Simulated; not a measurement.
Si (R-3, No. 148, 8 atoms in the cell; start mp-571520; another form than the element's usual one) was calculated with PBEsol (PAW).

Settings: plane-wave cutoff 520 eV, 12×12×12 k mesh, Fermi–Dirac smearing 0.05 eV, scalar-relativistic PAW data made under PBE.

Cell (relaxed at this level):

```yaml
crystal:
  lattice:
    - [4.68222, 2.70328, 1.86800]
    - [-4.68222, 2.70328, 1.86800]
    - [0.00000, -5.40657, 1.86800]
  atoms:
    - { symbol: Si, position: [0.02388, 0.72215, 0.52632] }
    - { symbol: Si, position: [0.97612, 0.27785, 0.47368] }
    - { symbol: Si, position: [0.52632, 0.02388, 0.72215] }
    - { symbol: Si, position: [0.47368, 0.97612, 0.27785] }
    - { symbol: Si, position: [0.72215, 0.52632, 0.02388] }
    - { symbol: Si, position: [0.27785, 0.47368, 0.97612] }
    - { symbol: Si, position: [0.71569, 0.71569, 0.71569] }
    - { symbol: Si, position: [0.28431, 0.28431, 0.28431] }
```

Question: Give the computed bulk modulus B0.

Answer: 
- bulk modulus B0: 85.4 GPa

The run finds no gap.

Note: the bulk modulus is −V dP/dV from two relaxed cells at ±2 % in volume; the relaxation could not lower the start's symmetry, so the cell can be a saddle point above a distorted one.

Static lattice: no zero-point or thermal effects.

Computing time: roughly 7 core-minutes.

A start named mp-… is a Materials Project structure, which need not be a measured phase.

The program is a first-principles code.
